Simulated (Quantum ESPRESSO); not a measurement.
A self-consistent single point of TiNbC2 (R-3m, 4 atoms in the cell) with Quantum ESPRESSO

Method of the run: PBEsol, SSSP 1.1.2 efficiency (PBE) pseudopotentials (plane waves; Quantum ESPRESSO).

The input file:

```fortran
&CONTROL
  calculation = 'scf'
  prefix = 'tinbc2'
  outdir = './out'
  pseudo_dir = './'
  tprnfor = .true.
  tstress = .true.
/
&SYSTEM
  ibrav = 5
  celldm(1) = 10.2190040126
  celldm(4) = 0.832443501165
  nat = 4
  ntyp = 3
  ecutwfc = 50
  ecutrho = 400
  occupations = 'smearing'
  smearing = 'gauss'
  degauss = 0.0036749
  input_dft = 'pbesol'
/
&ELECTRONS
  conv_thr = 1.0d-10
/
ATOMIC_SPECIES
Ti    47.8670  ti_pbe_v1.4.uspp.F.UPF
Nb    92.9064  Nb.pbe-spn-kjpaw_psl.0.3.0.UPF
C     12.0110  C.pbe-n-kjpaw_psl.1.0.0.UPF
ATOMIC_POSITIONS {crystal}
Ti    0.5000000000    0.5000000000    0.5000000000
Nb    0.0000000000    0.0000000000    0.0000000000
C     0.7524260000    0.7524260000    0.7524260000
C     0.2475740000    0.2475740000    0.2475740000
K_POINTS {automatic}
8 8 8  0 0 0
```

Log, with long lists cut:

```
     file Nb.pbe-spn-kjpaw_psl.0.3.0.UPF: wavefunction(s)  4S 4P renormalized
     file C.pbe-n-kjpaw_psl.1.0.0.UPF: wavefunction(s)  2S 2P renormalized
     G-vector sticks info
     --------------------
     sticks:   dense  smooth     PW     G-vecs:    dense   smooth      PW
     Sum        1837     917    307                39445    13831    2713

     bravais-lattice index     =            5
     lattice parameter (alat)  =      10.2190  a.u.
     unit-cell volume          =     291.8948 (a.u.)^3
     number of atoms/cell      =            4
     number of atomic types    =            3
     number of electrons       =        33.00
     number of Kohn-Sham states=           21
     kinetic-energy cutoff     =      50.0000  Ry
     charge density cutoff     =     400.0000  Ry
     scf convergence threshold =      1.0E-10
     mixing beta               =       0.7000
     number of iterations used =            8  plain     mixing
     Exchange-correlation= PBESOL
                           (   1   4  10   8   0   0   0)

     crystal axes: (cart. coord. in units of alat)
               a(1) = (   0.289445  -0.167111   0.942494 )
               a(2) = (   0.000000   0.334222   0.942494 )
               a(3) = (  -0.289445  -0.167111   0.942494 )

     reciprocal axes: (cart. coord. in units 2 pi/alat)
               b(1) = (  1.727446 -0.997341  0.353671 )
               b(2) = (  0.000000  1.994682  0.353671 )
               b(3) = ( -1.727446 -0.997341  0.353671 )

     ./ti_pbe_v1.4.uspp.F.UPF
     Pseudo is Ultrasoft + core correction, Zval = 12.0
     Using radial grid of  851 points,  6 beta functions with:
     Q(r) pseudized with  6 coefficients,  rinner =    1.000   1.000   1.000
                                                       1.000   1.000

     ./Nb.pbe-spn-kjpaw_psl.0.3.0.UPF
     Pseudo is Projector augmented-wave + core cor, Zval = 13.0
     Shape of augmentation charge: PSQ
     Using radial grid of 1227 points,  6 beta functions with:
     Q(r) pseudized with 0 coefficients

     ./C.pbe-n-kjpaw_psl.1.0.0.UPF
     Pseudo is Projector augmented-wave + core cor, Zval =  4.0
     Shape of augmentation charge: PSQ
     Using radial grid of 1073 points,  4 beta functions with:
     Q(r) pseudized with 0 coefficients

     atomic species   valence    mass     pseudopotential
     Ti               12.00    47.86700     Ti( 1.00)
     Nb               13.00    92.90640     Nb( 1.00)
     C                 4.00    12.01100     C ( 1.00)

     12 Sym. Ops., with inversion, found

   Cartesian axes

     site n.     atom                  positions (alat units)
         1        Ti     tau(   1) = (   0.0000000  -0.0000000   1.4137416  )
         2        Nb     tau(   2) = (   0.0000000   0.0000000   0.0000000  )
         3        C      tau(   3) = (   0.0000000  -0.0000000   2.1274718  )
         4        C      tau(   4) = (   0.0000000  -0.0000000   0.7000113  )

     number of k points=    65  Gaussian smearing, width (Ry)=  0.0037
                       cart. coord. in units 2pi/alat
        k(    1) = (   0.0000000   0.0000000   0.0000000), wk =   0.0039062
        k(    2) = (  -0.2159307  -0.1246676   0.0442089), wk =   0.0234375
        k(    3) = (  -0.4318614  -0.2493353   0.0884179), wk =   0.0234375
   [... 62 lines left out ...]

     Dense  grid:    39445 G-vectors     FFT dimensions: (  72,  72,  72)

     Smooth grid:    13831 G-vectors     FFT dimensions: (  45,  45,  45)

     Initial potential from superposition of free atoms

     starting charge      31.9978, renormalised to      33.0000

     negative rho (up, down):  1.238E-03 0.000E+00

     Self-consistent Calculation

     iteration #  1     ecut=    50.00 Ry     beta= 0.70
     Davidson diagonalization with overlap
     ethr =  1.00E-02,  avg # of iterations =  2.0

     negative rho (up, down):  6.113E-04 0.000E+00

     total energy              =    -483.22396103 Ry
     estimated scf accuracy    <       4.06124857 Ry

     iteration #  2     ecut=    50.00 Ry     beta= 0.70
     Davidson diagonalization with overlap
     ethr =  1.00E-02,  avg # of iterations =  6.7

     negative rho (up, down):  8.283E-04 0.000E+00

     total energy              =    -480.81250383 Ry
     estimated scf accuracy    <      34.48784223 Ry

     iteration #  3     ecut=    50.00 Ry     beta= 0.70
     Davidson diagonalization with overlap
     ethr =  1.00E-02,  avg # of iterations =  4.6

     negative rho (up, down):  7.961E-04 0.000E+00

     total energy              =    -485.64590260 Ry
     estimated scf accuracy    <       0.39267800 Ry

   [... 10 blocks of this kind left out ...]

     iteration # 14     ecut=    50.00 Ry     beta= 0.70
     Davidson diagonalization with overlap
     ethr =  4.10E-11,  avg # of iterations =  2.1

     negative rho (up, down):  8.738E-04 0.000E+00

     total energy              =    -485.65533517 Ry
     estimated scf accuracy    <          1.5E-09 Ry

     iteration # 15     ecut=    50.00 Ry     beta= 0.70
     Davidson diagonalization with overlap
     ethr =  4.58E-12,  avg # of iterations =  4.2

     negative rho (up, down):  8.738E-04 0.000E+00

     End of self-consistent calculation

          k = 0.0000 0.0000 0.0000 (  1755 PWs)   bands (ev):

   -40.2875 -38.6702 -16.6998 -16.4339 -16.4339 -14.8226 -14.4875 -14.4875
     3.7049   7.2957   9.8174  12.4993  12.4993  16.2096  16.2096  16.2785
    17.2643  17.2643  17.2892  17.6153  17.6153

          k =-0.2159-0.1247 0.0442 (  1758 PWs)   bands (ev):

   -40.2818 -38.6586 -16.6841 -16.4807 -16.4444 -14.8118 -14.5939 -14.5109
     4.0375   7.0407  10.2140  12.6077  12.6827  14.8818  15.4043  15.5456
    16.2939  17.2732  18.0432  18.7418  18.8083

   [... 63 blocks of this kind left out ...]

     the Fermi energy is    16.7133 ev

!    total energy              =    -485.65533517 Ry
     estimated scf accuracy    <          1.3E-11 Ry
     smearing contrib. (-TS)   =      -0.00014689 Ry
     internal energy E=F+TS    =    -485.65518828 Ry

     The total energy is F=E-TS. E is the sum of the following terms:
     one-electron contribution =     -36.24370282 Ry
     hartree contribution      =      37.87486583 Ry
     xc contribution           =     -55.64672439 Ry
     ewald contribution        =    -215.22825879 Ry
     one-center paw contrib.   =    -216.41136812 Ry

     convergence has been achieved in  15 iterations

     negative rho (up, down):  8.738E-04 0.000E+00

     Forces acting on atoms (cartesian axes, Ry/au):

     atom    1 type  1   force =     0.00000000    0.00000000    0.00000000
     atom    2 type  2   force =     0.00000000    0.00000000    0.00000000
     atom    3 type  3   force =    -0.00000000    0.00000000   -0.00688931
     atom    4 type  3   force =    -0.00000000    0.00000000    0.00688931

     Total force =     0.009743     Total SCF correction =     0.000006

     negative rho (up, down):  8.738E-04 0.000E+00
          total   stress  (Ry/bohr**3)                   (kbar)     P=      -89.97
  -0.00062044   0.00000000   0.00000000          -91.27        0.00        0.00
   0.00000000  -0.00062044  -0.00000000            0.00      -91.27       -0.00
   0.00000000  -0.00000000  -0.00059401            0.00       -0.00      -87.38

   JOB DONE.
```

The run converged in 15 iterations.

The starting cell comes from a database of computed structures (which also holds hypothetical and non-ambient phases and stackings), without a prior relaxation at this level. Spin polarisation is off. With a pressure of about -9 GPa the cell is away from its equilibrium volume at this level.

Cost on one core of a shared machine: roughly 2 min.
